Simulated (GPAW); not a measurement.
One base run on CuWSe₂ (P-3m1, 8 atoms in the cell) and variants with one to three settings moved

```yaml
crystal:
  lattice:
    - [3.33958, 0.00000, 0.00000]
    - [-1.66979, 2.89216, 0.00000]
    - [0.00000, 0.00000, 18.11317]
  atoms:
    - { symbol: Cu, position: [0.66667, 0.33333, 0.45907] }
    - { symbol: Cu, position: [0.33333, 0.66667, 0.54093] }
    - { symbol: W, position: [0.66667, 0.33333, 0.23328] }
    - { symbol: W, position: [0.33333, 0.66667, 0.76672] }
    - { symbol: Se, position: [0.66667, 0.33333, 0.86141] }
    - { symbol: Se, position: [0.33333, 0.66667, 0.13859] }
    - { symbol: Se, position: [0.33333, 0.66667, 0.32940] }
    - { symbol: Se, position: [0.66667, 0.33333, 0.67060] }
```

Base run A: LDA (Perdew-Wang 92), GPAW PAW datasets LDA (gpaw-data 1.0.1) in GPAW, self-consistent single point.

Its settings: mode = pw; ecut = 850 eV; xc = LDA; kpts = 10 10 2; mesh shift (steps) = 0 0 0; occupations.name = marzari-vanderbilt; occupations.width = 0.1 eV; nbands = -12; symmetry.symmorphic = false; symmetry.tolerance = 0.0005; maxiter = 100.

The starting cell comes from a database of computed structures (which also holds hypothetical and non-ambient phases and stackings), without a prior relaxation at this level. Its lattice was rescaled by a random factor within 2.5 % of one. Spin-orbit coupling is off. Spin polarisation is off. In the base run, with a pressure of about -11 GPa the cell is away from its equilibrium volume at this level. In the base run, forces exceed 1 eV/Å.

ΔF is the free energy per atom less that of run A. A dash stands where there is no value to compare (another energy zero or no entropy term, no result, no spin, no clean gap, or a mesh too coarse for one). Total energies depend on the potentials, the functional and any Hubbard or dispersion term, so they are compared only between runs that share all of them.

| run | change | ΔF (meV/atom) | pressure (GPa) | largest force (eV/Å) | k-points |
|---|---|---|---|---|---|
| A | base | 0.00 | -10.82 | 1.361 | 28 |
| B | kpts: 10 10 2 → 9 9 2; kpts_shift: 0 0 0 → 0.5 0.5 0.5 | -0.90 | -10.79 | 1.373 | 45 |
| C | lattice scaled by 1.015; ecut: 850 eV → 510 eV | 90.2 | – | 1.934 | 28 |
| D | xc: LDA → PBEsol; potentials: GPAW PAW datasets PBEsol (made by gpaw-setup) [PBEsol] | – | -8.28 | 1.073 | 28 |
| E | parallel starting moments (0.05 0.05 0 0 0 0 0 0 μB); spinpol: default → true | 0.00 | -10.82 | 1.361 | 28 |
| F | nbands: -12 → -28; convergence.bands: default → -2; spin_orbit: default → non-self-consistent (soc_eigenstates); potentials: then spin-orbit coupling non-self-consistently [LDA (Perdew-Wang 92), then spin-orbit coupling non-self-consistently] | – | – | – | 28 |
| G | kpts: 10 10 2 → 5 5 1 | 11.6 | -10.56 | 1.365 | 5 |
| H | mixer.beta: default → 0.1 | 0.00 | -10.81 | 1.359 | 28 |
| I | dedecut: default → estimate | 0.00 | -10.78 | 1.361 | 28 |
| J | convergence.forces: default → 1e-05 eV/Å | 0.00 | -10.81 | 1.361 | 28 |

Run C against A: The free energy rises by 90.2 meV/atom and the largest force goes from 1.361 to 1.934 eV/Å.

Run G against A: The free energy goes up by 11.6 meV/atom, the pressure goes from -10.82 to -10.56 GPa and the largest force hardly changes (1.361 to 1.365 eV/Å).

Run D against A: The pressure goes from -10.82 to -8.28 GPa and the largest force goes from 1.361 to 1.073 eV/Å.
